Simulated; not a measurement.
The reference is ZrSiS in the PbFCl type structure (space group P4/nmm, No. 129; a model cell).

```
ZrSiS
1.0
    3.51594     0.00000     0.00000
    0.00000     3.51594     0.00000
    0.00000     0.00000     8.03001
Zr S Si
2 2 2
Direct
  0.50000   0.00000   0.27024
  0.00000   0.50000   0.72976
  0.50000   0.00000   0.62082
  0.00000   0.50000   0.37918
  0.00000   0.00000   0.00000
  0.50000   0.50000   0.00000
```

Cartesian axes are those of the cell as printed.

Computed with PBE-D3(BJ) (PAW; 420 eV plane waves; no SOC).

Strains are applied to the cell and any free atomic positions relax; under stress the whole cell relaxes.

One change was made to it. Results:

The energy grows by 5.5 meV/atom; the volume per atom decreases by 0.20 Å³ to 16.34 Å³; the band gap remains zero.

Which of these changes matches the shifts?
A) isotropic strain −4.72 %
B) isotropic strain −2.07 %
C) uniaxial stress, 5 GPa compression along z

C, uniaxial stress, 5 GPa compression along z. For comparison, the energy relative to the base in the other runs: isotropic strain −4.72 % gives +170 meV/atom; isotropic strain −2.07 % gives +30 meV/atom.

Without a gap, meshes like the base's 13×13×6 leave anisotropic stresses uncertain by several tenths of a GPa, and small strain energies with them. Beyond what the load breaks, stability against distortions was not tested. The final runs are not spin-polarised. A zero or small gap of ZrSiS can be the functional's error rather than a property of the material.
